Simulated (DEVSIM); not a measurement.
Structure: abrupt GaP n-p junction, at 250 K.

| layer (left to right) | material | thickness (μm) | Nd (cm⁻³) | Na (cm⁻³) | τn (s) | τp (s) |
|---|---|---|---|---|---|---|
| 1 | GaP | 9.50 | 6.7e15 | - | 1.3e-7 | 1.3e-7 |
| 2 | GaP | 71.0 | - | 3.5e15 | 3.9e-7 | 1.3e-7 |

Left contact: ohmic. Right contact: ohmic. Voltage is applied to the left contact. Recombination: SRH at mid-gap. Mobility is μmin + (μ − μmin)/(1 + (N/Nref)^α).

This is a model device: material constants are rounded textbook-type values typed into the input, and sizes, dopings and lifetimes were drawn at random. Values at 300 K; Nc and Nv go as T^1.5, mobilities as T to minus their exponent, the gap by Varshni's rule with the affinity fixed.

```tsv
parameter	GaP
gap (eV)	2.26
affinity (eV)	3.8
permittivity	11.1
Nc (cm⁻³)	1.8e19
Nv (cm⁻³)	1.9e19
μn (cm²/Vs)	250
μp (cm²/Vs)	150
μn,min	10
μp,min	10
Nref,n	4.4e18
Nref,p	1e18
αn	0.8
αp	0.85
T exponent of μn	1.6
T exponent of μp	1.98
Varshni α (eV/K)	0.00058
Varshni β (K)	372
```

DEVSIM, 1D drift-diffusion, Boltzmann statistics, complete ionisation; no tunnelling, impact ionisation, image-force lowering or self-heating.

Question: Tabulate band edges, carrier densities and field at 2.0 V on the left contact.

Answer: Energies count from the Fermi level of the right contact; mesh points crowd at the junctions.

```csv
x (μm),Ec (eV),Ev (eV),n (cm⁻³),p (cm⁻³),field (V/cm)
0.000,-1.836,-4.115,6.7e15,< 1e2,≈ 0
0.04810,-1.836,-4.115,6.7e15,< 1e2,≈ 0
0.1921,-1.836,-4.115,6.7e15,< 1e2,≈ 0
0.6232,-1.836,-4.115,6.7e15,< 1e2,≈ 0
2.769,-1.836,-4.115,6.7e15,< 1e2,≈ 0
6.708,-1.836,-4.115,6.7e15,< 1e2,≈ 0
8.584,-1.836,-4.115,6.7e15,< 1e2,≈ 0
9.306,-1.320,-3.600,270000,< 1e2,33000
9.451,-0.728,-3.007,< 1e2,< 1e2,49000
9.500,-0.479,-2.758,< 1e2,< 1e2,54000
9.545,-0.239,-2.518,< 1e2,< 1e2,51000
9.765,0.754,-1.526,< 1e2,< 1e2,39000
10.35,2.050,-0.229,< 1e2,3.5e14,5900
12.09,2.100,-0.179,< 1e2,3.5e15,≈ 0
20.84,2.100,-0.179,< 1e2,3.5e15,≈ 0
43.68,2.100,-0.179,< 1e2,3.5e15,≈ 0
68.22,2.100,-0.179,< 1e2,3.5e15,≈ 0
76.44,2.100,-0.179,< 1e2,3.5e15,≈ 0
79.58,2.100,-0.179,< 1e2,3.5e15,≈ 0
80.21,2.100,-0.179,< 1e2,3.5e15,≈ 0
80.42,2.100,-0.179,< 1e2,3.5e15,≈ 0
80.50,2.100,-0.179,< 1e2,3.5e15,≈ 0
```
